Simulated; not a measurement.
The parent structure is WS₂ in the 2H-MoS2 type structure (space group P6_3/mmc, No. 194; a = 3.115 Å, c = 11.773 Å; layered, stacked along the Cartesian z axis). Axes: x lies along a and z along c of the hexagonal cell.

Method: PBEsol-D3(BJ), PAW, cutoff 420 eV, spin-orbit coupling left out, earlier PAW set.

For the base:

Valence-band top at Γ: 0.00, -1.26, -1.60 eV
Smallest direct gap: 1.92 eV
Hole mass: 0.96 mₑ along c, 0.46 mₑ across (at Γ)
Volume per atom: 16.49 Å³

One thing is altered: uniaxial stress, 8 GPa tension along x, with the cell and atoms free to relax against it.

What does the calculation give for the valence-band top at Γ after the change?

The valence-band top at Γ (three highest levels, from the VBM) becomes 0.00, -1.20, -1.45 eV (base: 0.00, -1.26, -1.60 eV).

How does this affect the smallest direct gap?

The smallest direct gap decreases by 0.20 eV, from 1.92 eV to 1.72 eV.

What happens to the hole mass?

The hole mass changes from 0.96 mₑ along c, 0.46 mₑ across (at Γ) to 0.32 mₑ along x, 0.51 mₑ along y, 1.1 mₑ along z (at Γ).

What happens to the volume per atom?

The volume per atom grows by 0.37 Å³ to 16.86 Å³.

With W present, leaving out spin-orbit coupling can change the band edges. Load acts through the strain it causes; cell and atoms are relaxed under it. Masses are band curvatures over ±0.01 Å⁻¹ around the edge. Beyond what the load breaks, stability against distortions was not tested.
